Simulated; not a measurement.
Consider the following.

```xyz
4
Lattice="2.6020 0.0000 0.0000 -1.3010 2.2006 0.0000 0.0000 0.0000 4.2033" Properties=species:S:1:pos:R:3 pbc="T T T"
B      0.0000     1.4681     0.0006
B      1.3010     0.7325     2.1022
N      0.0000     1.4624     1.5756
N      1.3010     0.7382     3.6773
```

No spin polarisation.

Calculations: plane-wave PAW DFT at the PBEsol level (unnamed code 420 eV), no spin-orbit coupling. k-mesh 15×15×8 (Γ-centred); smearing 0.05 eV (Fermi–Dirac).

Q: What hole mass does the calculation give?

A: 1.1 mₑ along x, 0.37 mₑ along y, 1.3 mₑ along z (at Γ).

Q: What gap character does the calculation give?

A: Indirect, Γ → (1/3, 1/3, 0), which is K in the unstrained hexagonal cell.

Q: What is the computed band gap?

A: 4.98 eV.

Q: Predict the smallest direct gap.

A: 7.89 eV.

The cells carry an imposed strain or load. Effective masses come from finite differences of ±0.01 Å⁻¹. Whether these cells are dynamically stable was not tested. The cell was made from BN in the wurtzite structure (space group P6_3mc, No. 186) by this change: uniaxial strain ε_xx = +2.40 %.
